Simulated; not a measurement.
**Computed paths: interstitial O in zinc-blende GaP, neutral cell**

System: interstitial O in zinc-blende GaP (neutral cell). All values below come from PBE, PAW (plane waves to 420 eV).

Cell of 64 host sites held at the relaxed PBE lattice; one k-point at (0.250, 0.250, 0.250); Fermi-Dirac width 0.01 eV, spin-restricted; finite-size errors left in. No zero-point or tunnelling terms. The charge state is imposed; whether it is stable for some Fermi level was not computed. Sites that were not tried may lie lower.

Barriers: single points on a 2×2×2 k-point mesh shifted by half a step at the bands' geometries (they differ from the bands' own by up to 0.13 eV, and are uncertain by about as much).

| Route | Start site over the lowest site run (eV) | Hop (Å) | Forward barrier (eV) | Backward barrier (eV) | Neighbours at the start | Neighbours at the saddle | Saddle order | Forward, on the band's own sampling (eV) |
|---|---|---|---|---|---|---|---|---|
| a concerted move, in which O travels most | 0.00 | 1.20 | 1.20 | 1.20 | Ga at 1.85; P at 1.59 Å | 2 Ga at 2.01; P at 1.70 Å | not checked, on a symmetry element | 1.33 |

Paths come from CI-NEB runs.  A band can be held on a symmetry element, so unchecked saddle points there may be too high. A further band (a concerted move, in which O travels most, 1.69 Å) gave 1.28 eV forward on its own sampling, 1.28 eV above the lowest site run, but its equivalent ends differ in energy, so it is not taken as a result. A further band (a concerted move, in which O travels most, 1.87 Å) gave 2.50 eV forward on its own sampling, 2.50 eV above the lowest site run, but its whole barrier lies in one image, so it is not taken as a result.
